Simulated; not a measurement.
# By hand: energy of one form of C over another

Consider the energy of one form of C over another. The value is E(A) − E(B), in meV per atom.

A: C (P4₂/mmc), 6 atoms in the cell; this is a structure built by hand that this text hasn't matched to a measured one.
```xyz
6
Lattice="2.5952 0.0000 0.0000 0.0000 2.5952 0.0000 0.0000 0.0000 5.9869" Properties=species:S:1:pos:R:3 pbc="T T T"
C      0.0000     0.0000     4.4902
C      0.0000     0.0000     1.4967
C      1.2976     0.0000     5.3184
C      1.2976     0.0000     0.6685
C      0.0000     1.2976     2.3250
C      0.0000     1.2976     3.6619
```

B: C (graphite, P6₃/mmc), 4 atoms in the cell. Conventional cell: a = 2.465 Å, b = 2.465 Å, c = 6.741 Å, α = 90.00°, β = 90.00°, γ = 120.00°.

Setting: static, neutral cells (PAW) whose structures rest at the PBE+D3(BJ) level. The program runs with its PAW set soft_1. Space groups of crystals are read within 0.01 Å. No phonons were computed, so the higher form may be unstable once its symmetry is let go.

Total energies of the cells in eV, at zero smearing width. They compare only within one column; the weights balance every element.

```
cell             atoms  weight   PBE+D3(BJ)
---------------  -----  ------  -----------
A: C (P4₂/mmc)       6      +1  -1503.24223
B: C (graphite)      4    −3/2  -1004.33948
```

PBE+D3(BJ): (-1503.24223) − 3/2 × (-1004.33948) = 3.267 eV; dividing by 6 atoms gives 544 meV/atom.

What follows from the PBE+D3(BJ) value: Against the thermal energy at 300 K, k_BT = 25.9 meV, the difference of 544.5 meV per atom is 21 k_BT. To turn the order at 1000 K, where k_BT = 86.2 meV, the higher one would need 6.3 k_B per atom more entropy.
